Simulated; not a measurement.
# Response to strain in CuI

Take CuI in the zinc blende structure (space group F-43m, No. 216) as the base.

```
CELL_PARAMETERS angstrom
      0.00000     2.93094     2.93094
      2.93094     0.00000     2.93094
      2.93094     2.93094     0.00000
ATOMIC_POSITIONS crystal
  Cu 0.00000 0.00000 0.00000
  I  0.25000 0.25000 0.25000
```

Cartesian axes are those of the cell as printed.

Strains are applied to the cell and any free atomic positions relax; under biaxial strain the out-of-plane vector relaxes too.

The values are results of Kohn–Sham DFT with the LDA functional, run with PAW and 420 eV plane waves, scalar-relativistic without spin-orbit coupling, not measurements.

Candidates:
(a) biaxial strain +1.25 %, plane normal [111], relaxed out of plane
(b) biaxial strain −1.25 %, plane normal [111], relaxed out of plane
(c) biaxial strain −0.83 %, plane normal [111], relaxed out of plane

### Question
Order them by out-of-plane strain, lowest first.

### Answer
(a) biaxial strain +1.25 %, plane normal [111], relaxed out of plane (-1.02 %), (c) biaxial strain −0.83 %, plane normal [111], relaxed out of plane (+0.71 %), (b) biaxial strain −1.25 %, plane normal [111], relaxed out of plane (+1.07 %)

Whether these cells are dynamically stable was not tested. All final runs are without spin polarisation.
